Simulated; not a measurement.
## C on the 1x1 (111) surface of rock-salt TiN (cut with top plane Ti), one in a 2x1 cell, started at the site 'hollow Ti-Ti-Ti over Ti at depth 2.3 Å'

Host crystal: rock-salt TiN, a metal or without a clear band gap (PBE).

These are PBE (plane waves to 420 eV, PAW) values and carry that method's errors.

Set-up: 15 atoms, 7.2 Å thick at the start under the adsorbate (thin: gaps and levels are the slab's own); mesh 5x10x1; 0.1 eV smearing; dipole correction on; 6 atoms held, the rest relaxed; symmetry of the start imposed; no spin, no spin-orbit, no U, no dispersion correction. At the end it is bonded to 3 Ti. In PBE it is, or lies within 0.03 eV of, the lowest of the starts that converged.

The adsorption energy against an atom of graphite comes out as 0.73 eV. The work function of the top face is 5.67 eV and the change of the work function is 1.03 eV. The change of the step from the bottom to the top vacuum level, against the clean slab comes out as 1.04 eV and the energy released by relaxation is 1.90 eV. The height of the binding atom over the mean of the host atoms within 0.3 Å of the top one is 1.052 Å and the nearest host atoms of the binding atom is Ti at 1.92 Å, Ti at 1.98 Å, N at 2.85 Å. The largest move of a host atom is 0.21 Å and the cost is about 6 core-minutes (a rough figure).

A negative adsorption energy means that the adsorbate is more stable on the surface than in its reference.
